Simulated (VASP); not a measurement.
**ZnS: transverse stress against strain**

ZnS (wurtzite, P6_3mc, 19.215 Å³/atom and stress up to 0.29 GPa in the relaxed cell, c along z) under a strain ε along c (axis z), the other axes held. PBEsol in VASP (plane waves, PAW), 480 eV, 12×12×6 Γ-centred mesh, Gaussian smearing 0.05 eV; ions are relaxed, or left where forces stay under 0.02 eV/Å, within the symmetry of each cell. Stress is positive for a compressed cell.

Here s stands for strain and y for stress xx.

| strain (%) | stress xx (GPa) |
|---|---|
| -3.00 | ? |
| -1.50 | 0.91 |
| -1.00 | 0.65 |
| -0.50 | 0.40 |
| 0.00 | 0.17 |
| 0.50 | -0.07 |
| 1.00 | -0.30 |
| 1.50 | -0.50 |

**Question.** Using a straight line, estimate the missing y at s = -3.00 from the other rows, showing the fit.

**Answer.** Means: s 0, y 0.180. About the means, the sum of products is -3.3000 and the sum of squares of s is 7.0000; the slope is their ratio. Least squares gives y = 0.180 - 0.4714·s. Residuals (row less fit): 0.023, -0.001, -0.016, -0.010, -0.014, -0.009, 0.027; standard error 0.019 (degrees of freedom: 5). The slope gives the elastic constant C13 = 47.1 ± 0.7 GPa (± standard error of the fit, which holds the terms cut off). At the withheld row, y = 0.180 - 0.4714 × (-3.0) = 1.594 GPa. The calculation gives 1.77 GPa, 0.176 GPa above the prediction (7.8 % of the range of y in the table). The row lies outside the fitted rows, so this is an extrapolation. From the scatter of the fitted rows alone, a prediction at this place has a standard error of 0.030 GPa, so the miss is 5.9 times that.

A polynomial of degree 2 through the 12 other runs of the series gives 1.76 there, so most of the miss is curvature that the fit leaves out. ZnS is here the high-temperature form. Rows are the converged runs of the series near zero and its far end, less any whose ions stayed unrelaxed beside relaxed ones; series whose fitted rows scatter by over a few per cent of the range, as at a crossing or softening among them, aren't shown in this form. Most that stay on the fit to the last digits aren't either.
